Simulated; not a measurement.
Consider Lu in the hcp (Mg type) structure (space group P6_3/mmc, No. 194; a = 3.506 Å, c = 5.482 Å; relaxed with 0.1 eV smearing). Axes: x lies along a and z along c of the hexagonal cell.

Level of theory: Kohn–Sham DFT with the PBE functional, run with PAW and 420 eV plane waves, no spin-orbit coupling.

Base values:

| Quantity | Value |
|---|---|
| Pressure | 0.0 GPa |
| Shortest interatomic distance | 340.7 pm |

Modification: a pure shear with ε_xz = ε_zx = 0.0143; the atoms relax in the strained cell.

**Question.** Predict the new energy relative to the base.

**Answer.** The energy rises by 2.3 meV/atom.

**Question.** Estimate the effect on the pressure.

**Answer.** The pressure (mean of the normal stresses, compression positive) remains 0.0 GPa.

**Question.** What does the calculation give for the shortest interatomic distance after the change?

**Answer.** The shortest interatomic distance drops by 3.87 pm (340.7 pm → 336.9 pm).

Stability against distortions was not tested.
